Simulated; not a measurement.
Terminations of the (111) surface of germanium, measured from the surface 'H on every dangling bond'. Atoms come from or go to: B: alpha boron, C: graphite, Cl: ½ Cl2(g), Ge: germanium, H: ½ H2(g), S: ⅛ S8(g), Si: silicon. ΔE is the energy of forming the row's surface from that one (negative: more stable at these reservoirs); the vacuum level's shift is aligned on the shared bottom. No zero-point or thermal terms. These are constructed structures in small cells; real faces may alloy, dewet or reconstruct in larger ones, and not all known structures of the face are among them. Slabs of about 15 Å with all that they carry, Fermi-Dirac smearing of 0.025 eV. Bottom of the slabs: built like the top, H on every dangling bond, free. Relaxed from the named starts with such symmetry as they have, on meshes of like density; energies extrapolated to zero smearing; no spin-orbit coupling, no U. Spin-polarised runs, if any, are marked in brackets, and their order is one that fits the cell; the others ran without spin. Where a second, spin-polarised start was run, the lower counts. A dash marks a value that is undefined for that row (no clear gap, or no work function of a gapped slab) or was not read reliably on its mesh.

The numbers are results of PBE (plane waves to 420 eV, PAW), not measurements.

```csv
surface,atoms added per 1x1,ΔE per 1x1 (eV),shift of the vacuum level (eV),work function (eV)
"Si on one of 4 surface atoms, Cl on every dangling bond","+1 Cl, -0.25 Ge, -1 H, +0.25 Si",-1.46,1.52,–
"Si on one of 4 atoms under the surface, H on every dangling bond","-0.25 Ge, +0.25 Si",[?],-0.01,–
SH on every dangling bond,+1 S,[?],0.70,–
"no caps [spin, 2.6 μB a cell]",-1 H,[?],0.07,4.41
"H on 3 of 4 dangling bonds, none on a one-bond Ge at depth 0.0 Å [spin, 0.9 μB a cell]",-0.25 H,0.18,0.12,4.52
"B on one of 4 atoms under the surface, no caps (like top atoms buckled by 1.2 Å) [spin start, no net moment]","+0.25 B, -0.25 Ge, -1 H",0.81,-0.22,–
"C on one of 4 surface atoms, H on every dangling bond","+0.25 C, -0.25 Ge",0.41,-0.03,4.41
"Si on one of 4 atoms of the third shell, H on every dangling bond","-0.25 Ge, +0.25 Si",[?],-0.01,–
```

Q: Complete the blanks.

A: 
- Si on one of 4 atoms under the surface, H on every dangling bond, ΔE per 1x1 (eV): 0.01
- SH on every dangling bond, ΔE per 1x1 (eV): -0.63
- no caps [spin, 2.6 μB a cell], ΔE per 1x1 (eV): 0.72
- Si on one of 4 atoms of the third shell, H on every dangling bond, ΔE per 1x1 (eV): 0.02
